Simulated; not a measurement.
Consider NaF in the rock salt structure (space group Fm-3m, No. 225; a = 4.702 Å). Axes: x, y, z lie along the cube axes.

Calculations: PBE (PAW; 420 eV plane waves; no spin-orbit coupling).

Base values:

The band gap is 6.09 eV.

Modification: the cell is stretched by 2.15 % along z with no lateral relaxation; the atoms relax in the strained cell.

Q: Predict the new band gap.

A: The band gap decreases by 0.11 eV, from 6.09 eV to 5.98 eV.

Q: What does the calculation give for the stress after the change?

A: The stress (xx, yy, zz, yz, xz, xy; compression positive) comes out as (-0.46, -0.46, -1.69, 0.00, 0.00, 0.00) GPa.

No phonon test of stability was made.
